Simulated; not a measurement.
zinc blende InAs, (001) cell, strained to GaSb (held in plane at the lattice of GaSb): strain +0.57 and +0.57 % in plane, -0.71 % along the normal after relaxing.

```xyz
4
Lattice="4.3996 0.0000 0.0000 0.0000 4.3996 0.0000 0.0000 0.0000 6.1430" Properties=species:S:1:pos:R:3 pbc="T T T"
In     0.0000     0.0000     0.0000
As     2.1998     0.0000     1.5358
In     2.1998     2.1998     3.0715
As     0.0000     2.1998     4.6073
```

Values marked by level come from PBE (plane waves to 420 eV, PAW); r2SCAN (plane waves to 500 eV, PAW); PBE with spin-orbit coupling (plane waves to 420 eV, PAW); HSE06 (plane waves to 420 eV, PAW). Geometries and values that name no level are of the first. Values not marked SOC have no spin–orbit coupling; PBE gaps are too small against experiment. Its k-point mesh 7×7×5, Fermi–Dirac width 0.01 eV. HSE06 ran on meshes of its own (5×5×3); its edges and gaps are taken over the mesh and over extra points off it, mostly where PBE has its edges.

All levels ran on one geometry.

```
level     mesh    gap (eV)  valence edge over the mean potential (eV)  conduction edge (eV)
-------  -----  ----------  -----------------------------------------  --------------------
PBE      7×7×5  under 0.05                                          –                     –
r2SCAN   7×7×5  under 0.05                                          –                     –
HSE06    5×5×3        0.06                                          –                     –
PBE+SOC  7×7×5  under 0.05                                          –                     –
```
